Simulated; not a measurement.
Consider the energy of one form of WO3 over another. The value is E(A) − E(B), in meV per atom.

A: WO3 (ReO3 type, Pm-3m), 4 atoms in the cell; this is a cell whose start was taken from, or built on, an entry of a structure database, and that this text hasn't matched to a measured one; spin state with PBE: run without spin, k-point mesh 10×10×10 on the run's own vectors.
```
CELL_PARAMETERS angstrom
      3.82614     0.00000     0.00000
      0.00000     3.82614     0.00000
      0.00000     0.00000     3.82614
ATOMIC_POSITIONS crystal
  W  0.00000 0.00000 0.00000
  O  0.00000 0.00000 0.50000
  O  0.50000 0.00000 0.00000
  O  0.00000 0.50000 0.00000
```

B: WO3 (Pbca), 32 atoms in the cell; this is a cell whose start was taken from, or built on, an entry of a structure database, and that this text hasn't matched to a measured one; spin state with PBE: run without spin, k-point mesh 5×5×5 on the run's own vectors.
```
WO3
1.0
    0.00000    -7.51775     0.00000
   -7.72998     0.00000    -0.01192
    0.01284     0.00000    -7.87915
W O
8 24
Direct
  0.75329   0.52811   0.77978
  0.24671   0.47189   0.22022
  0.25329   0.47189   0.72022
  0.74671   0.52811   0.27978
  0.75335   0.02809   0.72021
  0.24665   0.97191   0.27979
  0.25335   0.97191   0.77979
  0.74665   0.02809   0.22021
  0.76009   0.01188   0.99648
  0.23991   0.98812   0.00352
  0.26009   0.98812   0.50352
  0.73991   0.01188   0.49648
  0.75998   0.51190   0.50352
  0.24002   0.48810   0.49648
  0.25998   0.48810   0.99648
  0.74002   0.51190   0.00352
  0.00045   0.00011   0.73989
  0.99955   0.99989   0.26011
  0.50045   0.99989   0.76011
  0.49955   0.00011   0.23989
  0.50047   0.49918   0.73999
  0.49953   0.50082   0.26001
  0.00047   0.50082   0.76001
  0.99953   0.49918   0.23999
  0.24987   0.74160   0.75351
  0.75013   0.25840   0.24649
  0.74987   0.25840   0.74649
  0.25013   0.74160   0.25351
  0.24912   0.24159   0.74647
  0.75088   0.75841   0.25353
  0.74912   0.75841   0.75353
  0.25088   0.24159   0.24647
```

Computed with an electronic-structure code (plane waves, PAW), its PAW set soft_1, cutoff 420 eV. The structures are at rest with PBE; other levels are single points on them. HSE06 runs on coarser k-point meshes, mended by the PBE difference between the two meshes. Neutral cells; Fermi-Dirac smearing of at most 0.05 eV in the solids, energies taken to zero width. The lattices are those relaxed with PBE, so at other levels the solids can be strained. Larger cells are relaxed from a start prepared with the learned potential CHGNet, on a coarser mesh till forces fall under 0.03 eV/Å, which some starts already meet. A dispersion term (D3(BJ), or D4 for r2SCAN) was computed beside these levels and is taken off wherever the name lacks it. Space groups of crystals are read within 0.01 Å. Static lattices, no vibrational contributions. The structures are the rest points that the relaxations reached, not proven lowest. The runs are scalar-relativistic, without spin-orbit coupling. No Hubbard U is applied.

Estimate the value that HSE06 returns for this input.

52 meV/atom for A less B, so WO3 (Pbca) (B) lies lower.

The program is a quantum-chemistry and plane-wave code.
